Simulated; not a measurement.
## How far PBE-D3(BJ) and r2SCAN+rVV10 part for MoS2, Mo → C

Base system: MoS$_{2}$ in the 3R-MoS2 type structure (space group R3m, No. 160; a = 3.153 Å, c = 17.991 Å (hexagonal axes); layered, stacked along the Cartesian z axis).

(Cell as relaxed with PBE-D3(BJ).)

Levels (PAW): PBE-D3(BJ) (420 eV, scalar-relativistic without spin-orbit coupling); r2SCAN+rVV10 (500 eV, no spin-orbit coupling).

Each level relaxes its own structure.

| base | PBE-D3(BJ) | r2SCAN+rVV10 |
|---|---|---|
| volume per atom | 17.21 Å³ | 18.03 Å³ |
| lattice parameter a | 315.3 pm | 317.5 pm |
| band gap | 0.77 eV | 1.02 eV |

The change: full substitution Mo → C, then cell and atoms are relaxed.

```
quantity                       PBE-D3(BJ)  r2SCAN+rVV10
-----------------------------  ----------  ------------
c/a ratio                           7.150         7.410
shortest interatomic distance    182.9 pm      182.6 pm
band gap                             zero          zero
```

PBE-D3(BJ)'s c/a ratio lies 0.260 below r2SCAN+rVV10's; PBE-D3(BJ)'s shortest interatomic distance lies 0.37 pm above r2SCAN+rVV10's (0.2 %); the two agree on the band gap. Neither level is exact; r2SCAN+rVV10 is the comparison here, not a measurement.

Stability against distortions was not tested. As relaxed here, CS2 is a hypothetical phase, not in the database extracts checked. All final runs are without spin polarisation. CS2 changed shape or symmetry markedly on relaxing and may have left the parent's structure type.
